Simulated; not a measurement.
**A computed series for Cs2AgBiBr6: response to strain**

Start from Cs2AgBiBr6 (space group Fm-3m, No. 225; a = 11.479 Å). Axes: x, y, z lie along the cube axes.

Strains are applied to the cell and any free atomic positions relax.

Calculations: PBE, no SOC.

Candidates:
(a) uniaxial strain ε_zz = −2.25 %
(b) uniaxial strain ε_zz = −1.50 %
(c) uniaxial strain ε_zz = −0.75 %
(d) uniaxial strain ε_zz = −3.00 %

Notes on the quantities. energy relative to the base: free energy F.

Q: Order them by energy relative to the base, highest first.

A: (d) uniaxial strain ε_zz = −3.00 % (+3.9 meV/atom), (a) uniaxial strain ε_zz = −2.25 % (+2.1 meV/atom), (b) uniaxial strain ε_zz = −1.50 % (+0.9 meV/atom), (c) uniaxial strain ε_zz = −0.75 % (+0.2 meV/atom)

Whether these cells are dynamically stable was not tested.
